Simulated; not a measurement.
For PbI2 (R-3m, No. 166; start mp-540789), PBE (plane waves, PAW) gives:

* **lattice parameter a**: 4.675 Å
* **c axis length**: 46.980 Å

**Question.** What does PBE-D4 (PAW) give for the same quantities?

**Answer.** 
- lattice constant a: 4.545 Å (falls by 2.8 %)
- lattice parameter c: 41.974 Å (decreases by 11 %)

Changes are worked out from the printed values.

Unless a cell is named, each level is at its own relaxed cell (PBE 49.39, PBE-D4 41.73 Å³/atom).

Levels without +SOC leave out spin–orbit coupling, which shifts energies and cells of such heavy elements.

Caveats: the relaxation could not lower the start's symmetry, so the cell can be a saddle point above a distorted one (PBE, PBE-D4). The program's density-functional and Hartree–Fock values are scalar-relativistic unless marked +SOC, with PAW data made under PBE.

A start named mp-… is a Materials Project structure, which can be a computed phase never made.
